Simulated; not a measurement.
The slab is alpha-Al2O3(0001), fully hydroxylated, (sqrt3 x sqrt3)R30 cell, 3 oxygen layers, lowest OH layer fixed; cell 8.3 x 8.3 Å at 120°; about 4 Å thick over the host's atoms, 18 atoms held. Method: PBE-D3(BJ) (plane waves to 420 eV, PAW). Sampling: 1x1x1 k points. The slab states were run without spin polarisation. Slab thickness, cell and mesh are as stated and are not converged limits. Energies are static: no zero-point or thermal part. Each state was relaxed from one prepared geometry.

End state of this step: H2O attacks the fragment of BH3 (once exchanged) and H2 forms. Atoms near the product:

| atom | x (Å) | y (Å) | z (Å) |
|---|---|---|---|
| B(a0) | -3.919 | 4.156 | 7.615 |
| H(a2) | -2.610 | 4.652 | 11.278 |
| H(a3) | -3.682 | 3.130 | 8.194 |
| O(b0) | -4.227 | 5.246 | 8.389 |
| H(b1) | -3.025 | 4.814 | 10.671 |
| H(b2) | -4.275 | 6.054 | 7.818 |

What energy does it take to move H2 into the gas, one a cell, with the surface relaxed behind it, and what are its closest contacts before it leaves?

0.05 eV. Its closest contacts to the rest of the cell: H(b1)...O(b0) 2.62 Å, H(b1)...H(a3) 3.07 Å, H(b1)...B(a0) 3.25 Å.

Here BH3 is the monomer.
